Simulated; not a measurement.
Given:

```
Au
1.0
    0.00000     2.07897     2.07897
    2.00163     0.00000     2.07897
    2.00163     2.07897     0.00000
Au
1
Direct
  0.00000   0.00000   0.00000
```

No spin polarisation.

Calculations: PBE, without spin-orbit coupling, earlier PAW set. k-mesh 27×27×27 (Γ-centred); smearing 0.1 eV (Fermi–Dirac).

### Question
Predict the band gap.

### Answer
Zero.

### Question
Estimate the pressure (mean of the normal stresses, compression positive).

### Answer
6.0 GPa.

### Question
Estimate the space group.

### Answer
I4/mmm (No. 139).

The cells carry an imposed strain or load. Stability against distortions was not tested. The cell was made from Au in the fcc (Cu type) structure (space group Fm-3m, No. 225) by this change: uniaxial strain ε_xx = −3.72 %.
